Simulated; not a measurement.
Consider the strain energy of ZnS, cell A over cell B. The value is E(A) − E(B), in meV per atom.

A: ZnS (wurtzite, P6₃mc), 4 atoms in the cell, strained: lattice held at the given values, k-point mesh 9×9×5 on the run's own vectors.
```yaml
crystal:
  lattice:
    - [3.95803, 0.00000, 0.00000]
    - [-1.97902, 3.42776, 0.00000]
    - [0.00000, 0.00000, 6.11322]
  atoms:
    - { symbol: Zn, position: [0.33333, 0.66667, 0.99506] }
    - { symbol: Zn, position: [0.66667, 0.33333, 0.49506] }
    - { symbol: S, position: [0.33333, 0.66667, 0.37994] }
    - { symbol: S, position: [0.66667, 0.33333, 0.87994] }
```

B: ZnS (wurtzite, P6₃mc), 4 atoms in the cell, strained: lattice held at the given values, k-point mesh 9×9×5 on the run's own vectors.
```xyz
4
Lattice="3.8058 0.0000 0.0000 -1.9029 3.2959 0.0000 0.0000 0.0000 6.2380" Properties=species:S:1:pos:R:3 pbc="T T T"
Zn     0.0000     2.1973     0.0012
Zn     1.9029     1.0986     3.1202
S      0.0000     2.1973     2.3381
S      1.9029     1.0986     5.4571
```

All numbers come from an electronic-structure code, plane waves with PAW, its PAW set soft_1, cutoff 420 eV, 500 eV for r2SCAN. The structures are at rest with PBE, within the held lattices; other levels are single points on them. HSE06 runs on coarser k-point meshes, mended by the PBE difference between the two meshes. Neutral cells; Fermi-Dirac smearing of at most 0.05 eV in the solids, energies taken to zero width. The lattices are those relaxed with PBE or held as stated, so at other levels the solids can be strained, which adds to the spread. A dispersion term (D3(BJ), or D4 for r2SCAN) was computed beside these levels and is taken off wherever the name lacks it. No zero-point or thermal terms.

Question: Predict the value from PBE.

Answer: 12 meV/atom for A less B, so ZnS (wurtzite, P6₃mc) (B) lies lower.

Question: What do the other levels give, and how wide is the spread?

Answer: 
```
Functional  value (meV/atom)  less PBE
----------  ----------------  --------
r2SCAN                    28        16
HSE06                     17         5
```

The levels span 16 meV/atom, from PBE (12) to r2SCAN (28).
